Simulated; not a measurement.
Starting geometry of a relaxation of a model of amorphous Si24O53P2, as a machine-learned potential (CHGNet) left it. It is a model cell: composition and starting density were chosen by hand, and all elements were melted together.

```
O53P2Si24
1.0
   10.59258     0.00000     0.00000
    0.00000    10.59258     0.00000
    0.00000     0.00000    10.59258
Si O P
24 53 2
Direct
  0.00377   0.36632   0.32795
  0.64761   0.17482   0.60536
  0.92623   0.18094   0.53319
  0.19882   0.52226   0.72093
  0.86932   0.57013   0.19246
  0.12884   0.37929   0.05753
  0.22232   0.91134   0.22729
  0.04391   0.97778   0.87009
  0.26234   0.39988   0.46898
  0.65825   0.53880   0.88117
  0.44232   0.72869   0.28229
  0.64862   0.46473   0.60376
  0.77044   0.70541   0.53585
  0.48980   0.15293   0.84072
  0.04273   0.77419   0.64873
  0.71472   0.78250   0.25749
  0.90480   0.47292   0.95573
  0.40482   0.68637   0.83323
  0.15591   0.98496   0.49177
  0.95115   0.84125   0.12415
  0.32445   0.94197   0.95960
  0.38223   0.45556   0.20154
  0.50272   0.69434   0.57643
  0.02914   0.27463   0.80966
  0.30822   0.56581   0.82443
  0.48802   0.34738   0.16457
  0.02739   0.06528   0.50368
  0.90329   0.74105   0.59706
  0.12636   0.27001   0.95078
  0.26983   0.49800   0.58388
  0.55001   0.64799   0.87283
  0.37905   0.19107   0.73202
  0.97456   0.25950   0.65261
  0.22554   0.99838   0.35518
  0.76032   0.54887   0.53671
  0.50657   0.11238   0.54564
  0.11947   0.38019   0.42779
  0.67561   0.22340   0.07442
  0.78160   0.11785   0.55865
  0.26552   0.43802   0.10410
  0.61073   0.45156   0.00002
  0.29669   0.97608   0.10816
  0.44668   0.02178   0.90535
  0.48008   0.26983   0.93919
  0.91375   0.26207   0.39973
  0.19763   0.98153   0.88610
  0.13121   0.84048   0.53742
  0.99776   0.11740   0.83272
  0.90205   0.35024   0.86625
  0.64260   0.75392   0.61025
  0.84522   0.45344   0.09692
  0.51759   0.53991   0.57589
  0.32226   0.25922   0.51340
  0.06119   0.32667   0.18975
  0.27618   0.03946   0.58556
  0.44693   0.59524   0.20466
  0.02011   0.87841   0.75619
  0.07251   0.88622   0.20809
  0.73154   0.63412   0.21750
  0.95472   0.68608   0.13106
  0.12976   0.39224   0.75556
  0.56425   0.81499   0.23703
  0.65838   0.45078   0.75582
  0.34765   0.43130   0.34847
  0.96895   0.91313   0.98988
  0.10732   0.64515   0.69953
  0.30221   0.78323   0.25320
  0.35759   0.79293   0.93440
  0.62029   0.15031   0.75694
  0.81057   0.87775   0.18137
  0.45097   0.72714   0.43656
  0.05360   0.50201   0.99261
  0.80634   0.58262   0.89831
  0.93654   0.50626   0.31632
  0.76152   0.78265   0.40377
  0.41003   0.74520   0.68851
  0.63925   0.31976   0.55418
  0.37081   0.14971   0.59211
  0.57645   0.31559   0.04853
```

These are PBE, scalar-relativistic without spin-orbit coupling (plane waves to 420 eV, PAW) values and carry that method's errors. Sampling: the zone centre alone; Fermi-Dirac width 0.02 eV; no spin polarisation. The cell may change its shape at fixed volume.

Cut-offs for bonds: Si-Si 2.60 Å, Si-O 1.98 Å, Si-P 2.55 Å, O-O 1.58 Å, O-P 2.08 Å, P-P 2.50 Å. Two cations that share two anions don't count as bonded, nor two that share one unless they lie closer than Si-Si 2.38 Å, Si-P 2.33 Å, P-P 2.29 Å.

**Question.** What does the relaxation do?

**Answer.** The energy falls by 5 meV/atom in 16 steps, and the largest force component goes from 0.35 to 0.008 eV/Å. Self-consistency was reached. Stress components of up to 0.5 GPa stay. Mean coordination at one set of cut-offs (metal atoms count anions alone where O, N, F or Cl are present): Si 4.04 to 4.04, O 1.98 to 1.98, P 4.00 to 4.00. A later run seeded with moments lost them.

**Question.** How do the atoms move (Å, apart from the cell's own change and a common shift)?

**Answer.** 
| atom | dx | dy | dz |
|---|---|---|---|
| O38 | -0.13 | -0.05 | -0.17 |
| O75 | 0.17 | 0.10 | -0.07 |
| O50 | -0.03 | 0.08 | -0.16 |
| O63 | 0.15 | 0.07 | -0.07 |
| O44 | -0.17 | 0.02 | -0.02 |
| O65 | 0.06 | -0.12 | -0.09 |
| O35 | -0.01 | 0.09 | -0.13 |
| O31 | 0.06 | 0.03 | -0.13 |
| P79 | -0.11 | -0.01 | -0.10 |
| O41 | -0.06 | 0.00 | -0.12 |
| O32 | -0.07 | -0.11 | 0.02 |
| O69 | -0.02 | 0.13 | 0.02 |
| O57 | 0.11 | 0.02 | -0.06 |
| O55 | 0.05 | -0.09 | -0.08 |
| O70 | -0.02 | -0.01 | -0.13 |
| O71 | -0.10 | -0.08 | 0.01 |
| O27 | 0.06 | 0.05 | 0.10 |
| Si13 | 0.02 | 0.09 | -0.08 |
| O59 | -0.04 | -0.02 | 0.12 |
| O51 | -0.10 | -0.02 | 0.06 |
| O33 | -0.07 | 0.02 | 0.09 |
| O48 | 0.11 | -0.03 | 0.01 |
| O49 | -0.02 | -0.03 | 0.11 |
| O64 | 0.09 | -0.06 | 0.03 |
| Si3 | 0.01 | 0.01 | 0.11 |
| Si8 | 0.09 | -0.04 | -0.04 |
| O45 | 0.00 | -0.02 | 0.11 |
| O46 | 0.10 | -0.05 | -0.01 |
| O62 | 0.01 | 0.02 | 0.10 |
| O53 | -0.05 | 0.00 | 0.09 |
| O43 | 0.10 | -0.03 | 0.02 |
| O34 | -0.06 | 0.04 | -0.07 |
| Si17 | -0.03 | -0.03 | 0.09 |
| O47 | -0.02 | -0.03 | -0.09 |
| Si10 | 0.04 | 0.02 | -0.09 |
| O40 | -0.03 | 0.02 | 0.09 |
| O29 | -0.03 | 0.01 | 0.09 |
| O28 | -0.04 | 0.06 | 0.06 |
| O42 | 0.06 | -0.06 | -0.03 |
| O39 | -0.02 | -0.02 | 0.08 |
| O52 | -0.01 | 0.01 | 0.09 |
| Si21 | 0.06 | -0.06 | 0.01 |
| Si24 | -0.01 | 0.00 | 0.09 |
| O54 | -0.05 | -0.04 | 0.06 |
| O67 | -0.04 | 0.00 | 0.07 |
| Si12 | 0.04 | 0.06 | -0.03 |
| Si5 | -0.05 | -0.03 | 0.04 |
| O77 | 0.05 | 0.06 | 0.00 |
| O68 | 0.04 | -0.06 | -0.02 |
| Si2 | 0.01 | 0.06 | 0.04 |
| O58 | -0.01 | 0.01 | -0.07 |
| Si18 | 0.03 | 0.01 | -0.06 |
| O72 | -0.02 | -0.01 | 0.07 |
| Si6 | -0.03 | -0.01 | 0.06 |
| Si20 | 0.01 | -0.03 | -0.06 |
| O76 | 0.00 | 0.06 | -0.03 |
| O25 | 0.01 | -0.01 | -0.06 |
| O36 | 0.03 | 0.03 | 0.04 |
| O73 | 0.04 | 0.00 | 0.05 |
| Si11 | -0.03 | 0.00 | 0.05 |
| O74 | -0.04 | -0.04 | 0.00 |
| O26 | -0.02 | 0.01 | -0.05 |
| O37 | 0.01 | 0.05 | -0.01 |
| Si14 | -0.05 | 0.02 | 0.01 |
| Si23 | -0.04 | 0.01 | -0.03 |
| O60 | -0.01 | -0.03 | 0.03 |
| O61 | 0.02 | -0.03 | 0.03 |
| Si1 | -0.01 | -0.01 | 0.04 |
| O56 | -0.02 | 0.04 | 0.01 |
| Si19 | 0.01 | 0.00 | -0.04 |
| O66 | -0.03 | -0.02 | -0.02 |
| P78 | 0.00 | -0.03 | 0.02 |
| O30 | 0.00 | 0.02 | -0.03 |
| Si16 | 0.03 | 0.02 | 0.01 |
| Si22 | 0.00 | 0.00 | 0.03 |
| Si4 | 0.01 | 0.00 | -0.03 |
| Si9 | 0.02 | 0.00 | 0.02 |
| Si15 | 0.01 | 0.00 | -0.02 |
| Si7 | -0.01 | 0.00 | -0.01 |
